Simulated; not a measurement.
## Hf: response to strain

The parent structure is Hf in the hcp (Mg type) structure (space group P6_3/mmc, No. 194; a = 3.2040 Å, c = 5.0726 Å; relaxed with 0.1 eV smearing). Axes: x lies along a and z along c of the hexagonal cell.

Strains are applied to the cell and any free atomic positions relax.

Calculations: PBE, PAW, 420 eV (no spin-orbit coupling).

Candidates:
(a) uniaxial strain ε_xx = +1.50 %
(b) uniaxial strain ε_xx = −3.00 %
(c) uniaxial strain ε_xx = +2.50 %
(d) uniaxial strain ε_xx = −0.50 %
(e) uniaxial strain ε_xx = −1.00 %

Notes on the quantities. energy relative to the base: free energy F.

### Question
Order them by energy relative to the base, highest first.

### Answer
(b) uniaxial strain ε_xx = −3.00 % (+12 meV/atom), (c) uniaxial strain ε_xx = +2.50 % (+7.2 meV/atom), (a) uniaxial strain ε_xx = +1.50 % (+2.7 meV/atom), (e) uniaxial strain ε_xx = −1.00 % (+1.3 meV/atom), (d) uniaxial strain ε_xx = −0.50 % (+0.3 meV/atom)

Stability against distortions was not tested. The final runs are not spin-polarised.
